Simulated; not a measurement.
Reference: SnO (Pmn2_1), PBEsol+D3BJ, rigid bands (plane waves, PAW, scalar-relativistic); axes and stresses refer to this cell.

```
CELL_PARAMETERS angstrom
      3.30098     0.00000     0.00000
      0.00000     5.60027     0.00000
      0.00000     0.00000     3.62371
ATOMIC_POSITIONS crystal
  Sn 0.00000 0.24269 0.54251
  Sn 0.50000 0.75731 0.04251
  O  0.00000 0.87674 0.70749
  O  0.50000 0.12326 0.20749
```

The Seebeck coefficient, n-type 1e19 cm⁻³ is -214 μV/K and the hole conductivity mass is 0.96 mₑ. The electron conductivity mass comes out as 0.27 mₑ.

Task: Change: functional r2SCAN on the same cell. What happens to Seebeck coefficient, n-type 1e19 cm⁻³, hole conductivity mass, electron conductivity mass?

Result: Seebeck coefficient, n-type 1e19 cm⁻³ moves little, to -220 μV/K; hole conductivity mass shrinks to 0.93 mₑ; electron conductivity mass grows to 0.28 mₑ.

Masses are for dilute carriers at 300 K, harmonic means over directions unless an axis is named. Seebeck coefficients are for the stated density at 300 K, with one relaxation time for all states and whether or not that doping can be reached. Spin-orbit coupling is left out unless a row names it. 

SnO (Pmn2_1) is not the form stable at room temperature and pressure; it is a metastable, high-pressure, high- or low-temperature or hypothetical form. PBEsol with a dispersion correction tends to overbind, so the cell can be several per cent short, in bad cases over ten, which usually narrows a gap: SnO (Pmn2_1).
